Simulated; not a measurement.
## SnTe under a change: biaxial strain −2.50 %, plane normal [001], relaxed out of plane

Consider SnTe in the rock salt structure (space group Fm-3m, No. 225; a = 6.4093 Å). Axes: x, y, z lie along the cube axes.

It is then changed as follows: compressive biaxial strain of 2.50 % in the plane normal to [001], as in epitaxy on a mismatched substrate; the out-of-plane cell vector and the atoms relax.

Calculations: PBE (PAW; 420 eV plane waves; scalar-relativistic without spin-orbit coupling). Γ-centred 13×13×13 mesh, Fermi–Dirac width 0.05 eV.

The volume per atom decreases by 1.58 Å³, from 32.91 Å³ to 31.33 Å³ and the space group becomes I4/mmm (No. 139) (base: Fm-3m (No. 225)). The shortest interatomic distance shrinks by 0.080 Å to 3.125 Å and the energy goes up by 17 meV/atom. The band gap increases by 0.03 eV to 0.08 eV (uncertain: the edges found look like a band crossing or inverted bands; the changed cell) and the out-of-plane strain is +0.14 %. The ratio −ε⊥/ε∥ is 0.05 and the mean in-plane stress (compression positive) comes out as +3.5 GPa.

Cost of the whole job for the changed cell (relaxation, final SCF and bands): very roughly 60 core-seconds.

Spin-orbit coupling, missing from the scalar runs, can matter with Te. Stability against distortions was not tested. The zero or small gap of SnTe can change with the level of theory.
